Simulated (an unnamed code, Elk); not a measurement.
An Elk input for a self-consistent single point of YCuO2 (R-3m, 4 atoms in the cell) (DFT, LDA (PW92), spin-orbit coupling in second variation, all-electron FP-LAPW, Elk's shipped species files, APW+lo basis with extra local orbitals):

```
tasks
  0

xctype
  3

spinorb
  .true.

rgkmax
  7.5

gmaxvr
  16.0

nxlo
  2

lorbcnd
  .true.

lmaxi
  2

nempty
  10

stype
  0

swidth
  0.0001

scale
  1.889726125

avec
    1.7653302159    1.0192138754    5.6727330000
   -1.7653302159    1.0192138754    5.6727330000
    0.0000000000   -2.0384277507    5.6727330000

sppath
  './'

atoms
  3   : nspecies
  'Y.in'   : spfname
  1   : natoms; atposl, bfcmt below
  0.5000000000  0.5000000000  0.5000000000    0.0 0.0 0.0
  'Cu.in'   : spfname
  1   : natoms; atposl, bfcmt below
  0.0000000000  0.0000000000  0.0000000000    0.0 0.0 0.0
  'O.in'   : spfname
  2   : natoms; atposl, bfcmt below
  0.1064390000  0.1064390000  0.1064390000    0.0 0.0 0.0
  0.8935610000  0.8935610000  0.8935610000    0.0 0.0 0.0

ngridk
  6 6 6
```

### Question
Give the unnamed-code input for the same structure, mesh and functional, with fixed occupations in place of Elk's very narrow smearing.

### Answer
This is the input that was run; spellings and numerical settings could be chosen otherwise.

Unnamed-code input:
```yaml
crystal:
  lattice:
    - [1.765330, 1.019214, 5.672733]
    - [-1.765330, 1.019214, 5.672733]
    - [0.000000, -2.038428, 5.672733]
  atoms:
    - { symbol: Y, position_ang: [0.000000, 0.000000, 8.509099] }
    - { symbol: Cu, position_ang: [0.000000, 0.000000, 0.000000] }
    - { symbol: O, position_ang: [0.000000, 0.000000, 1.811400] }
    - { symbol: O, position_ang: [-0.000000, -0.000000, 15.206799] }
basis:
  ecutwfc: 420.0
kpoints:
  mp_grid: { grid: [6, 6, 6] }
hamiltonian:
  xc: lda
  pseudopotentials: { paw: { folder: ./paw }, kind: paw_fr }
magnetization:
  noncollinear: true
  spin_orbit: true
scf:
  occupations: { method: fixed }
output:
  forces: true
  eigenvalues: true
  stress: true
```

The crystal has a gap, so Elk's smearing of 0.0001 Ha serves as fixed occupations. Basis settings and potentials, where a program has them, do not carry over. This input uses DFT, LDA (PW92) with spin-orbit coupling, plane waves, PAW files made with PBE. LDA parametrisations can differ slightly between programs.

The starting cell comes from a database of computed structures (which also holds hypothetical and non-ambient phases and stackings), without a prior relaxation at this level.
